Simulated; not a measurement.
# A computed series for MoSi2: element substitutions

Base system: MoSi$_{2}$ (space group I4/mmm, No. 139).

```yaml
crystal:
  lattice:
    - [-1.60846, 1.60846, 3.93652]
    - [1.60846, -1.60846, 3.93652]
    - [1.60846, 1.60846, -3.93652]
  atoms:
    - { symbol: Mo, position: [0.00000, 0.00000, 0.00000] }
    - { symbol: Si, position: [0.33511, 0.33511, 0.00000] }
    - { symbol: Si, position: [0.66489, 0.66489, 0.00000] }
```

Each row replaces one element on all its sites; cell and atoms are relaxed.

Level of theory: plane-wave PAW DFT at the PBE level (unnamed code 420 eV), scalar-relativistic without spin-orbit coupling.

Candidates:
(a) Mo → Nb
(b) Mo → Os
(c) Si → Pb
(d) Mo → Bi

Before the change:

```
Quantity               Value
-------------------  -------
Lattice parameter a  3.217 Å
```

### Question
Order them by lattice parameter a, lowest first.

### Answer
(a) Mo → Nb (3.283 Å), (b) Mo → Os (3.291 Å), (d) Mo → Bi (3.385 Å), (c) Si → Pb (3.686 Å)

Whether these cells are dynamically stable was not tested. As relaxed here, NbSi2, OsSi2, MoPb2 and BiSi2 are hypothetical phases, not in the database extracts checked. All final runs are without spin polarisation. An odd electron count without spin: NbSi2 and BiSi2. BiSi2 changed shape or symmetry markedly on relaxing and may have left the parent's structure type.
